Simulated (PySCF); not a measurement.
System: antifluorite Na2S. Method: Hartree–Fock (PySCF, GTH pseudopotentials, Gaussian basis).

Cell (relaxed at this level):

Space group Fm-3m (No. 225); a = b = c = 6.618 Å, α = β = γ = 90.00°

```json
[
 {"atom": "Na", "site": "8c", "symmetry": "-43m", "x": "0.2500", "y": "0.2500", "z": "0.2500"},
 {"atom": "S", "site": "4a", "symmetry": "m-3m", "x": "0.0000", "y": "0.0000", "z": "0.0000"}
]
```
(The calculation used a cell of 3 atoms; values per cell refer to that cell.)

**Question.** What does this level give for the bulk modulus and pressure derivative B′ of the bulk modulus?

**Answer.** 
- bulk modulus = 28.5 GPa ± 0.9
- pressure derivative B′ of the bulk modulus = 4.2

A ± is a rough bar: the spread of an extrapolation, a floor set from checks against published values, or a statistical error.

The computed numbers hold no vibrational or temperature effects.
